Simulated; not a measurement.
Consider La$_{2}$O$_{3}$ (space group P-3m1, No. 164; a = 3.9061 Å, c = 6.0400 Å).

Now apply this change: a negative pressure, −2 GPa.

Levels (PAW): PBEsol (420 eV, scalar-relativistic without spin-orbit coupling); r2SCAN (500 eV, no SOC); HSE06 (420 eV, no spin-orbit coupling).

At the geometry relaxed with PBEsol, these levels gave the following band gaps, in shuffled order: (a) 4.23 eV, (b) 5.29 eV, (c) 3.77 eV.

Match each gap to its level.

(a) r2SCAN; (b) HSE06; (c) PBEsol.

Single points use the geometry relaxed with PBEsol. The hybrid gap comes from the SCF mesh plus the semilocal run's edge points and a few special points and is an upper bound. Load acts through the strain it causes; cell and atoms are relaxed under it. No phonon test of stability was made.
